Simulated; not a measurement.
Consider GaP in the zinc blende structure (space group F-43m, No. 216).

```xyz
2
Lattice="0.0000 2.7193 2.7193 2.7193 0.0000 2.7193 2.7193 2.7193 0.0000" Properties=species:S:1:pos:R:3 pbc="T T T"
Ga     0.0000     0.0000     0.0000
P      1.3596     1.3596     1.3596
```

The values are results of DFT with PBEsol, PAW potentials and a 420 eV plane-wave cutoff, no spin-orbit coupling, not measurements.

For the base:

The smallest direct gap comes out as 1.80 eV.

Modification: the cell is scaled by 0.9900 in all directions, atoms relaxed at fixed cell.

Question: What is the mean deformation potential ΔEg/Δln V of the fundamental gap, which is indirect (Γ to near X), and what happens to the smallest direct gap?

Answer: The mean deformation potential ΔEg/Δln V of the indirect gap amounts to +1.9 eV, so this gap shrinks on compression; the smallest direct gap rises by 0.25 eV, from 1.80 eV to 2.05 eV.

The modified cell carries an imposed strain. Stability against distortions was not tested.
